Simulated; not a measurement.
The starting structures come from a database of crystals and need not be the phases stable at ambient conditions.

 Where the default PAW files enter, the runs use the earlier of the program's two default sets.

By LDA and PBEsol, the system below comes out a metal.

Here is the system:

```
CELL_PARAMETERS angstrom
      4.93996     0.00000     0.00000
      0.00000     4.93996     0.00000
      0.00000     0.00000     4.93996
ATOMIC_POSITIONS crystal
  Ge 0.00000 0.00000 0.00000
  Ge 0.50000 0.50000 0.50000
  Mo 0.75000 0.00000 0.50000
  Mo 0.25000 0.00000 0.50000
  Mo 0.50000 0.25000 0.00000
  Mo 0.50000 0.75000 0.00000
  Mo 0.00000 0.50000 0.75000
  Mo 0.00000 0.50000 0.25000
```

Space group of this cell: Pm-3n, A15 (Cr3Si type). The cell is taken as given; by PBEsol its mean pressure is -4.8 GPa.

G/A is the ballistic conductance per area of the perfect crystal, without scattering, averaged over 0.1 eV about the Fermi level on 18 × 18 or 20 × 20 k-points across the current. The current runs along the normal of the first two printed vectors, the (001) plane. All runs by the program, plane waves and PAW, without spin-orbit coupling; the base is PBEsol.

```tsv
run	mean pressure (GPa)	G/A, both spins (10¹⁵ S/m²)
base	-4.8	0.81
all lengths scaled by 0.98	11.5	[?]
all lengths scaled by 1.02	-17.0	0.78
lda in place of pbesol	-9.4	0.81
lengths across the current scaled by 0.98, ions clamped	5.7	0.81
lengths across the current scaled by 1.02, ions clamped	-13.2	0.81
lengths along the current scaled by 0.97, ions clamped	3.1	[?]
lengths along the current scaled by 1.03, ions clamped	-11.1	0.75
```

Problem. Complete the blanks.

Solution. 
- all lengths scaled by 0.98, G/A, both spins (10¹⁵ S/m²): 0.83
- lengths along the current scaled by 0.97, ions clamped, G/A, both spins (10¹⁵ S/m²): 0.83
